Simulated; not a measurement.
System: antifluorite Na₂O. Method: B3LYP (VWN-RPA form) (PAW).

Run with plane-wave cutoff 460 eV, 8×8×8 k mesh, Fermi–Dirac smearing 0.01 eV, scalar-relativistic PAW data made under PBE.

Energies at three volumes about the minimum:

| V (Å³/atom) | E − E_lowest (meV/atom) |
|---|---|
| 13.731 | 1.46 |
| 14.105 | 0.00 |
| 14.435 | 1.34 |

Q: Fit a parabola by hand: where is the minimum, what lattice constant follows, and what is the bulk modulus?

A: Slopes: (0.00 − 1.46)/(14.105 − 13.731) = -3.904 and (1.34 − 0.00)/(14.435 − 14.105) = 4.061 meV/Å³. Curvature E″ = 2 × (4.061 − (-3.904))/(14.435 − 13.731) = 22.628 meV/Å⁶. From the middle of the first interval, the slope vanishes at V0 = 13.9180 − (-3.904)/22.628 = 14.091 Å³/atom. B = V0 E″ = 14.091 × 22.628 meV/Å³ × 0.1602 GPa per meV/Å³ = 51.1 GPa. With 12 atoms in the cube, a = (12 × 14.091)^(1/3) = 5.530 Å. The full Birch–Murnaghan fit to all volumes gives V0 = 14.083 Å³/atom and B0 = 50.9 GPa.

Measured, for comparison: lattice constant a 5.55 Å (room temperature, no zero-point or thermal correction; as tabulated in Shukla et al. (1998), arXiv:cond-mat/9803380).
